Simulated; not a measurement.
Base system: RbCaH3 in the cubic perovskite structure (space group Pm-3m, No. 221; a = 4.472 Å). Axes: x, y, z lie along the cube axes.

One thing is altered: tensile biaxial strain of 4.69 % in the plane normal to [110], as in epitaxy on a mismatched substrate; the out-of-plane cell vector and the atoms relax.

Levels (PAW): PBEsol (420 eV, spin-orbit coupling left out); r2SCAN (500 eV, no spin-orbit coupling); HSE06 (420 eV, without spin-orbit coupling).

One geometry, relaxed with PBEsol, under each level:

| level | band gap | lowest conduction level above the VBM at special points | pressure |
|---|---|---|---|
| PBEsol | 2.90 eV | Y 2.90 eV; R 2.91 eV; Σ₀ 2.94 eV; C₀ 2.94 eV | -15.4 kbar |
| r2SCAN | (withheld) | (withheld) | (withheld) |
| HSE06 | 4.26 eV | Y 4.26 eV; R 4.27 eV; Σ₀ 4.30 eV; Γ 7.45 eV | – |

### Question
Give the withheld r2SCAN results.

### Answer

- r2SCAN, band gap: 3.59 eV
- r2SCAN, lowest conduction level above the VBM at special points: Y 3.59 eV; R 3.60 eV; Σ₀ 3.62 eV; C₀ 3.62 eV
- r2SCAN, pressure: -9.2 kbar

Single points use the geometry relaxed with PBEsol. Their cutoffs differ, which shifts pressures a little. The hybrid gap comes from the SCF mesh plus the semilocal run's edge points and a few special points and is an upper bound. Whether these cells are dynamically stable was not tested. Many cubic perovskites are stable only at high temperature; tilts and polar distortions were not tested. k-point labels follow each cell's own Brillouin zone.
